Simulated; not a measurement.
## Carrier properties of TlBr under load (space group I4/mmm)

Input:

```yaml
crystal:
  lattice:
    - [0.00000, 3.26918, 3.36562]
    - [3.26918, 0.00000, 3.36562]
    - [3.26918, 3.26918, 0.00000]
  atoms:
    - { symbol: Tl, position: [0.00000, 0.00000, 0.00000] }
    - { symbol: Br, position: [0.50000, 0.50000, 0.50000] }
```

Method: PBEsol with spin-orbit coupling, rigid bands (plane waves, PAW). Condition of this run: uniaxial stress zz = -1 GPa (compression positive) (the target of the relaxation). Geometry: cell and atoms relaxed with PBEsol, then loaded as said.

| Quantity | Value |
|---|---|
| band gap | 1.66 eV |
| electron conductivity mass (300 K, dilute) | 0.31 (x), 0.31 (y), 0.32 (z) mₑ |
| hole conductivity mass (300 K, dilute) | 0.35 (x), 0.35 (y), 0.51 (z) mₑ |
| effective density of states N_c (300 K) | 1.7e19 cm⁻³ |
| effective density of states N_v (300 K) | 2.3e19 cm⁻³ |
| density-of-states mass, electrons | 0.77 mₑ |
| density-of-states mass, holes | 0.95 mₑ |
| Seebeck coefficient, n-type 1e19 cm⁻³, 300 K | -262 μV/K |
| best n-type power factor at 300 K for τ = 10 fs (best axis; densities from 1e16 to 1e21 cm⁻³ tried, whether or not they can be reached) | 8.5 μW/(cm·K²) at 1e20 cm⁻³ |
| Seebeck coefficient, p-type 1e19 cm⁻³, 300 K | 289 μV/K |
| best p-type power factor at 300 K for τ = 10 fs (best axis; densities from 1e16 to 1e21 cm⁻³ tried, whether or not they can be reached) | 11.1 μW/(cm·K²) at 1e20 cm⁻³ |

Rigid bands; masses and Seebeck coefficients take one relaxation time τ for all states and one kind of carrier; polarons and phonon drag are left out.

This is TlBr in the rock-salt structure, stretched along z; the load alone lowers its symmetry from cubic to I4/mmm. The form stable at room temperature and pressure is another one, of the CsCl type (space group No. 221).
